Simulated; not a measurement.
Starting geometry of a relaxation of a model of amorphous Si29O58H2 on silicon (001), as a relaxation without the moments of this run left it. It is a model cell: composition and starting density were chosen by hand.

```xyz
161
Lattice="10.9400 0.0000 0.0000 0.0000 10.9400 0.0000 0.0000 0.0000 24.2218" Properties=species:S:1:pos:R:3 pbc="T T T"
Si     0.6714     4.1246     1.5087
Si     3.5751     0.8413     0.0169
Si     1.4052     9.6541     0.6947
Si     3.4889     6.4452     0.1562
Si     7.2822     3.3821    24.0331
Si    10.0325     1.7259     0.6135
Si     6.5870    10.0079     0.2561
Si    10.4025     8.2751     0.0895
Si     0.1079     0.1063     1.9972
Si     3.2135     2.0488     2.0437
Si    10.5848     6.2407     1.4673
Si     2.7915     8.1130     1.7624
Si     4.9814     0.4348     2.3874
Si     8.3078     2.7496     1.8347
Si     5.0899     5.0327     1.2467
Si     8.3318     8.6494     1.5000
Si     1.4717     1.3058     3.4010
Si     4.1470     3.9275     3.0874
Si     1.3104     6.8512     3.0640
Si     4.1246     9.4124     3.2705
Si     6.9474     1.3846     3.2026
Si     9.7819     4.0630     3.1129
Si     7.1331     6.9985     2.8367
Si     9.6161     9.6544     3.2089
Si     0.0356     2.7088     4.6410
Si     2.8140    10.8019     4.6848
Si     0.0928     8.2441     4.5007
Si     2.6995     5.3716     4.3549
Si     5.5883     2.7368     4.5601
Si     8.2340    10.9357     4.5909
Si     5.6513     8.1042     4.4410
Si     8.3941     5.5266     4.2989
Si     1.4324     4.0878     5.9246
Si     4.1933     1.3366     5.9312
Si     1.4346     9.4952     5.9845
Si     4.1873     6.7211     5.7323
Si     7.0203     4.1413     5.7416
Si     9.6328     1.2945     5.9557
Si     6.8834     9.5277     5.9165
Si     9.7224     6.7957     5.7869
Si     0.0933    10.8932     7.2886
Si     2.8266     2.7335     7.2855
Si     0.1132     5.4983     7.3072
Si     2.8509     8.0837     7.2245
Si     5.4957    10.8896     7.3375
Si     8.2405     2.7133     7.2103
Si     5.5825     5.3781     7.0926
Si     8.3635     8.1286     7.1248
Si     1.3966     1.3648     8.6434
Si     4.2388     4.1354     8.5673
Si     1.5848     6.7656     8.7236
Si     4.0913     9.4951     8.6888
Si     6.8557     1.3964     8.6615
Si     9.5659     4.0987     8.5542
Si     6.9570     6.7590     8.3864
Si     9.7840     9.3723     8.5315
Si    10.8563     2.7140     9.9521
Si     2.6162    10.8813    10.0873
Si     0.1208     8.0812    10.1037
Si     2.8908     5.3791    10.2074
Si     5.4377     2.7391    10.0780
Si     8.2050    10.6203     9.6589
Si     5.5983     8.0098     9.7835
Si     8.1504     5.3833     9.9079
Si     1.2429     3.9494    11.4460
Si     4.0627     1.2627    11.3837
Si     1.1383     9.6755    11.6150
Si     4.8099     6.3536    11.2611
Si     6.4123     4.5246    11.3293
Si     9.3241     1.2203    10.8675
Si     7.2428     9.0532    11.0904
Si     9.4391     6.8065    11.2466
Si     8.4950     4.7807    21.5368
Si    10.2801     7.5488    18.3520
Si     2.1653     2.3756    13.7566
Si     7.5345     6.6646    14.9215
Si     3.7561     6.5312    19.8696
Si     4.4748     2.6349    21.6749
Si     7.9660     1.2163    13.6609
Si    10.5355     7.1567    21.4609
Si     2.0469     2.2425    19.4442
Si    10.8633     0.2277    14.1225
Si     0.1564     2.9758    21.1616
Si     3.8456     9.0416    19.9200
Si     5.4892    10.1293    18.6074
Si     7.2358     7.7873    17.8005
Si     6.1177     6.2272    20.3566
Si    10.0473     2.0660    18.1295
Si     2.1737     8.0549    14.1379
Si    10.3291     6.3742    14.1644
Si     2.6830     4.1241    17.9851
Si     8.0862     0.5275    19.8361
Si     5.9984     9.9754    12.7790
Si     6.5773     3.9865    13.7497
Si    10.7455     4.7993    16.8108
Si     1.4351     5.7778    22.1332
Si     5.1871     8.1166    22.4208
Si     2.7518     0.0113    18.5877
Si     7.8929     1.4072    22.8248
Si     4.9954     7.7519    13.2290
Si     1.0266     9.4968    16.4305
O      4.2674     0.0541    17.8478
O     10.4823     5.1377    15.2346
O      9.0474     7.2700    14.6895
O     10.9022    10.0533    15.3194
O      5.1252     0.1511    11.9730
O      1.2007     1.1985    14.3672
O      3.0008     5.6024    18.7550
O      7.5320     5.0709    14.5640
O      6.3668     9.1550    17.5953
O      1.4308     4.5188    16.9541
O      8.5408     1.7497    18.6890
O      0.8283     7.1379    14.1750
O      7.1820     6.8702    16.4810
O      2.7072     3.6707    10.7100
O      2.2449     8.8541    15.5633
O     10.7973     7.6706    19.9236
O      7.0840     4.9397    20.6942
O      6.2309     6.1266     1.7332
O      1.6404    10.6269    17.4184
O      6.3304     7.4083    21.4901
O      9.4960     1.3213    23.3077
O      5.1016     0.0694     0.6177
O      8.7663     8.1293    18.2421
O      1.4264     5.5725    11.2952
O      8.3762     8.0033    11.7192
O      8.3798     1.6560    12.1184
O      0.1804     2.9674     0.3560
O      2.1074     5.8318    23.6171
O      9.6076     3.7263    20.9317
O      3.2902     2.3789    20.5653
O      9.1963     6.2472    21.4740
O      6.3685     7.3844    14.0693
O      2.9572     3.1546    14.9396
O      9.8926     3.4867    17.2554
O      4.2554     6.9218    22.9912
O     10.3316     5.9950    17.8533
O      4.2469     9.1548    21.5646
O      4.0193     1.5355    22.8554
O      0.0066    10.6002    12.5366
O      7.7568     1.5057    21.2204
O      1.1279     4.2471    21.7134
O      6.5480     6.8304    18.9196
O      1.1370     3.3926    12.9744
O      2.4394    10.6278    23.9614
O      9.4206     0.9523    14.3522
O      3.6284     7.3238    14.0893
O      7.2480    10.9278    23.3294
O      8.1458     4.4650    23.1020
O      3.2812     1.7733    12.7495
O      2.0909     9.0204    12.8090
O     10.3368     8.2958    22.6141
O      9.9344     5.9798    12.6222
O      0.3283     8.3915    17.3911
O      5.8605     8.7678    23.7234
O      6.4601     0.2287    19.3732
O      5.7651     4.0068     0.1125
O      7.0063    10.8372    13.8162
O      7.2064     2.5291    14.2338
H      2.7108     6.2396    21.1587
H      2.3946     3.7515    15.4697
```

The numbers are results of PBE, scalar-relativistic without spin-orbit coupling (plane waves to 420 eV, PAW), not measurements. Sampling: the zone centre alone; Fermi-Dirac width 0.01 eV; collinear spin, started from moments on atoms (at the end a net moment of 2.0 μB). The cell may change along c alone.

Cut-offs for bonds: Si-Si 2.60 Å, Si-O 1.96 Å, Si-H 1.70 Å, O-O 1.58 Å, O-H 1.16 Å, H-H 0.90 Å. Two cations that share two anions don't count as bonded, nor two that share one unless they lie closer than Si-Si 2.38 Å.

Q: What does the relaxation do?

A: The energy falls by 15 meV/atom in 65 steps, and the largest force component goes from 0.14 to 0.025 eV/Å. The calculation finished and met its thresholds. The volume changes by -0.1 %, to 2896.6 Å³ (the energy change holds a step of up to some meV/atom where a fresh plane-wave basis is taken at the new cell). Stress components of up to 0.6 GPa stay. Mean coordination at one set of cut-offs (metal atoms count anions alone where O, N, F or Cl are present; crystal and film together): Si 3.88 to 3.89, O 2.02 to 2.00, H 1.50 to 1.50.

Q: How do the atoms move (Å, apart from the cell's own change and a common shift)?

A: 
| atom | dx | dy | dz |
|---|---|---|---|
| Si10 | -0.80 | 0.78 | -0.12 |
| O123 | -0.49 | 0.80 | 0.21 |
| Si13 | 0.54 | -0.49 | -0.52 |
| O139 | -0.55 | 0.61 | 0.19 |
| Si2 | -0.41 | 0.52 | 0.21 |
| Si7 | 0.33 | -0.28 | 0.17 |
| Si16 | 0.29 | -0.26 | -0.05 |
| Si78 | -0.27 | 0.25 | 0.11 |
| O145 | -0.17 | 0.34 | 0.05 |
| O128 | -0.24 | 0.07 | -0.13 |
| Si8 | 0.23 | 0.01 | -0.12 |
| O152 | 0.14 | 0.10 | -0.14 |
| Si1 | -0.19 | 0.01 | -0.09 |
| Si92 | -0.13 | 0.13 | 0.02 |
| Si26 | 0.11 | 0.04 | -0.12 |
| Si88 | 0.05 | -0.12 | -0.11 |
| Si99 | -0.07 | -0.10 | 0.11 |
| O148 | 0.00 | -0.12 | 0.10 |
| O141 | -0.09 | -0.11 | 0.08 |
| Si20 | 0.09 | 0.02 | -0.12 |
| Si3 | 0.03 | 0.14 | -0.02 |
| Si22 | 0.01 | -0.14 | 0.04 |
| O155 | 0.06 | -0.08 | 0.10 |
| O132 | 0.04 | -0.01 | 0.13 |
| Si35 | 0.08 | 0.04 | -0.10 |
| O138 | 0.10 | 0.06 | 0.05 |
| O112 | 0.08 | 0.00 | 0.10 |
| O117 | 0.01 | -0.11 | -0.04 |
| O129 | 0.09 | -0.08 | 0.01 |
| Si11 | -0.02 | 0.06 | -0.10 |
| Si25 | -0.01 | -0.06 | 0.11 |
| O120 | 0.00 | -0.10 | 0.05 |
| Si14 | -0.04 | -0.09 | 0.05 |
| O137 | -0.08 | -0.06 | -0.04 |
| O130 | -0.04 | -0.03 | 0.10 |
| Si21 | -0.07 | -0.08 | -0.02 |
| O122 | -0.04 | -0.10 | 0.00 |
| Si12 | 0.03 | 0.07 | -0.07 |
| Si73 | 0.00 | 0.01 | 0.10 |
| O156 | 0.03 | -0.04 | -0.09 |
| Si19 | 0.03 | 0.02 | -0.09 |
| Si83 | -0.04 | -0.02 | 0.09 |
| Si5 | -0.03 | -0.04 | 0.08 |
| O154 | -0.06 | -0.06 | -0.05 |
| Si97 | 0.07 | 0.03 | 0.06 |
| Si29 | -0.06 | -0.03 | -0.06 |
| Si28 | 0.02 | 0.09 | 0.03 |
| O149 | -0.04 | -0.04 | 0.07 |
| Si77 | 0.01 | -0.03 | 0.09 |
| O135 | 0.05 | -0.07 | -0.01 |
| Si18 | -0.07 | 0.05 | 0.02 |
| Si85 | -0.01 | -0.08 | -0.02 |
| Si84 | 0.03 | -0.01 | 0.08 |
| Si23 | 0.08 | -0.03 | 0.00 |
| O114 | 0.04 | -0.07 | 0.01 |
| Si37 | -0.02 | -0.03 | -0.07 |
| Si32 | 0.06 | -0.05 | -0.01 |
| Si86 | -0.01 | -0.08 | 0.01 |
| Si74 | -0.03 | -0.07 | -0.02 |
| O110 | -0.01 | -0.08 | -0.01 |
| O102 | 0.00 | -0.07 | -0.01 |
| Si17 | -0.01 | 0.06 | 0.05 |
| O143 | -0.03 | -0.07 | 0.01 |
| O124 | -0.03 | -0.04 | 0.06 |
| O119 | 0.05 | -0.04 | 0.03 |
| Si6 | -0.06 | -0.04 | -0.01 |
| O118 | 0.03 | 0.02 | 0.06 |
| H161 | -0.03 | 0.06 | -0.03 |
| O103 | 0.01 | -0.06 | -0.03 |
| Si96 | 0.00 | -0.03 | 0.06 |
| Si38 | -0.04 | -0.04 | 0.03 |
| Si27 | 0.05 | 0.00 | -0.04 |
| Si4 | 0.05 | 0.04 | -0.01 |
| Si98 | 0.01 | -0.06 | 0.02 |
| Si41 | 0.04 | -0.02 | -0.04 |
| O121 | 0.05 | 0.04 | 0.00 |
| Si94 | 0.04 | -0.02 | -0.05 |
| Si81 | 0.00 | -0.05 | -0.03 |
| Si9 | -0.01 | 0.03 | 0.05 |
| O113 | 0.03 | -0.05 | 0.00 |
| Si56 | 0.04 | -0.03 | -0.04 |
| Si36 | 0.01 | 0.06 | 0.01 |
| O108 | 0.03 | -0.02 | 0.05 |
| O157 | -0.02 | -0.02 | 0.05 |
| Si62 | 0.05 | -0.01 | -0.03 |
| Si101 | -0.01 | -0.06 | 0.00 |
| O116 | 0.00 | -0.05 | 0.01 |
| Si44 | 0.01 | 0.05 | -0.01 |
| O136 | 0.01 | 0.02 | -0.05 |
| Si87 | 0.01 | 0.00 | 0.05 |
| Si80 | 0.05 | -0.02 | -0.01 |
| Si40 | 0.05 | -0.01 | -0.02 |
| O104 | 0.03 | -0.04 | 0.01 |
| O131 | -0.02 | -0.02 | -0.04 |
| O158 | 0.04 | -0.03 | -0.01 |
| H160 | 0.01 | -0.03 | 0.03 |
| Si95 | 0.00 | -0.04 | -0.02 |
| Si90 | 0.02 | -0.04 | -0.02 |
| O109 | 0.03 | -0.02 | -0.03 |
| O111 | 0.00 | 0.04 | 0.03 |
| O150 | 0.03 | 0.02 | 0.02 |
| Si15 | 0.00 | 0.01 | 0.04 |
| Si76 | 0.03 | -0.03 | 0.00 |
| Si47 | 0.01 | -0.01 | -0.04 |
| O127 | 0.03 | -0.02 | -0.01 |
| Si70 | 0.03 | -0.02 | -0.01 |
| Si71 | 0.02 | -0.01 | -0.03 |
| O134 | -0.02 | 0.03 | 0.00 |
| Si55 | 0.02 | -0.02 | -0.03 |
| Si30 | -0.01 | -0.03 | -0.02 |
| Si24 | 0.01 | -0.03 | -0.01 |
| Si48 | 0.02 | -0.02 | -0.03 |
| Si46 | -0.03 | 0.00 | -0.02 |
| Si100 | 0.03 | -0.01 | -0.01 |
| Si51 | 0.03 | 0.02 | 0.00 |
| Si31 | 0.02 | 0.00 | -0.03 |
| O133 | 0.02 | -0.01 | 0.03 |
| Si93 | 0.03 | -0.01 | -0.02 |
| Si89 | 0.02 | -0.03 | -0.01 |
| Si68 | 0.03 | -0.01 | -0.01 |
| O159 | 0.00 | -0.02 | -0.02 |
| Si65 | 0.01 | -0.01 | -0.03 |
| Si69 | 0.03 | -0.02 | -0.01 |
| Si63 | 0.02 | -0.02 | -0.02 |
| Si79 | 0.02 | -0.02 | -0.01 |
| O144 | 0.00 | -0.02 | -0.03 |
| Si60 | 0.03 | 0.00 | -0.01 |
| O125 | 0.01 | -0.01 | -0.02 |
| Si57 | 0.01 | -0.01 | -0.03 |
| O147 | 0.03 | -0.01 | -0.01 |
| Si33 | 0.01 | 0.03 | 0.00 |
| Si54 | 0.00 | -0.01 | -0.03 |
| Si52 | 0.02 | 0.01 | 0.01 |
| O115 | 0.02 | -0.01 | -0.01 |
| Si91 | -0.01 | 0.01 | 0.02 |
| O105 | 0.02 | -0.01 | 0.00 |
| Si43 | 0.02 | 0.01 | 0.01 |
| O153 | 0.01 | -0.02 | -0.01 |
| Si50 | 0.02 | -0.01 | -0.01 |
| O146 | 0.02 | 0.00 | 0.01 |
| Si49 | 0.01 | -0.01 | -0.02 |
| O107 | 0.02 | 0.00 | 0.01 |
| O106 | 0.00 | -0.01 | 0.02 |
| Si72 | 0.01 | -0.01 | -0.01 |
| Si82 | 0.02 | 0.00 | 0.00 |
| Si59 | 0.02 | -0.01 | 0.00 |
| Si58 | 0.01 | 0.01 | 0.01 |
| Si66 | 0.01 | 0.00 | 0.01 |
| Si45 | 0.02 | 0.00 | 0.01 |
| O140 | 0.02 | 0.01 | 0.00 |
| O142 | 0.00 | -0.02 | 0.00 |
| Si34 | 0.01 | 0.00 | 0.01 |
| Si64 | 0.01 | -0.01 | -0.01 |
| O151 | -0.01 | -0.01 | 0.01 |
| O126 | 0.01 | -0.01 | -0.01 |
| Si61 | 0.01 | -0.01 | 0.00 |
| Si39 | 0.00 | -0.02 | -0.01 |
| Si53 | 0.01 | -0.01 | 0.00 |
| Si75 | 0.01 | 0.01 | 0.00 |
| Si42 | 0.01 | 0.01 | -0.01 |
| Si67 | 0.01 | 0.00 | 0.00 |
